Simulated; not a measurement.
The reference is BaTiO₃ (space group P4mm, No. 99).

```
BaTiO3
1.0
    3.97275     0.00000     0.00000
    0.00000     3.97275     0.00000
    0.00000     0.00000     4.11229
Ti Ba O
1 1 3
Direct
  0.50000   0.50000   0.45228
  0.00000   0.00000   0.93419
  0.50000   0.50000   0.89527
  0.50000   0.00000   0.41213
  0.00000   0.50000   0.41213
```

Cartesian axes are those of the cell as printed.

All numbers come from an electronic-structure code, r2SCAN, PAW, cutoff 500 eV, no SOC, earlier PAW set.

Now apply this change: the cell is stretched by 4.80 % along y with no lateral relaxation, atoms relaxed at fixed cell from the base positions, in space group Pmm2, which keeps the polarisation along z.

Question: Predict the stress tensor and what it implies for the stiffness.

Answer: Stress of the strained cell less that of the base (GPa, compression positive):
```
  -4.83    0.00    0.00
   0.00  -11.25    0.00
   0.00    0.00   -3.43
```

Then −Δσ_ii/ε with ε = 0.0480 gives secant stiffness values (nonlinear terms included at this strain): C22 ≈ 234 GPa, C12 ≈ 101 GPa and C23 ≈ 72 GPa.

As a check, the harmonic strain energy −½ V₀ Δσ:ε is 22 meV/atom; the computed energy rise is 24 meV/atom.

These values hold for polarisation along z. The stretched y axis is now longer than z, so the polarisation may prefer to turn towards y, which Pmm2 forbids and which would change the stress and energy. No phonon test of stability was made. All final runs are without spin polarisation.
